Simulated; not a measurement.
**The (100) surface of silicon (in the relaxation the top F atoms moved to heights 1.7 Å apart), 1x1 with two F on every atom (bottom of the slab: monofluoride dimers)**

Method: HSE06, at the PBE geometry (plane waves to 420 eV, PAW).

Slab: 22 atoms, 12.5 Å thick at the start with caps and adatoms (thin: gaps and levels are the slab's own); k 2x4x1, smearing 0.025 eV, dipole-corrected; single point; on the structure that PBE left under its start's symmetry; no spin, no spin-orbit, no U. It is one candidate, not shown to be the stable structure of the face.

| Item | Result |
|---|---|
| gap of the slab on its k-mesh | 0.98 eV |
| highest filled level below the top vacuum level | 7.33 eV |
| cost | roughly 30 core-minutes |
